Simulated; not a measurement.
Start from Ti in the hcp (Mg type) structure (space group P6_3/mmc, No. 194; a = 2.9398 Å, c = 4.6540 Å; relaxed with 0.1 eV smearing). Axes: x lies along a and z along c of the hexagonal cell.

Computed with PBE, no spin-orbit coupling.

Strains are applied to the cell and any free atomic positions relax.

One change was made to it. Results:

```json
[
 {"quantity": "energy relative to the base (free energy F)", "base": "0 meV/atom", "after": "+3.4 meV/atom"},
 {"quantity": "pressure (mean of the normal stresses, compression positive)", "base": "0.0 GPa", "after": "0.0 GPa"},
 {"quantity": "shortest interatomic distance", "base": "2.880 Å", "after": "2.833 Å"}
]
```

**Question.** Name the change that was made.
A) tensor shear ε_xz = +1.43 %
B) tensor shear ε_xz = +1.14 %
C) tensor shear ε_xz = +2.00 %

**Answer.** C, tensor shear ε_xz = +2.00 %. For comparison, the energy relative to the base in the other runs: tensor shear ε_xz = +1.14 % gives +1.1 meV/atom; tensor shear ε_xz = +1.43 % gives +1.8 meV/atom.

No phonon test of stability was made. All final runs are without spin polarisation.
